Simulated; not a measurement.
**K3Sb, response to strain**

Start from K3Sb (space group P6_3/mmc, No. 194; a = 6.015 Å, c = 10.677 Å).

Strains are applied to the cell and any free atomic positions relax.

All numbers come from PBEsol (PAW, no spin-orbit coupling).

Notes on the quantities. pressure: mean of the normal stresses, compression positive.

```tsv
isotropic strain (%)	pressure (GPa)
-3	1.4
-2.25	1.0
-1.5	?
-0.75	0.3
0	0.0
```

Question: Fit P = P₀ − Bδ + Cδ² with δ = (1 + ε)³ − 1 to the rows shown and predict the withheld row.

Answer: Least squares on the printed values gives P₀ = 0.0 GPa, B = 12.5 GPa (at held cell shape), C = 40.5 GPa (largest residual 0.0 GPa); this predicts 0.6 GPa, and the run gives 0.6 GPa, in agreement.

Stability against distortions was not tested.
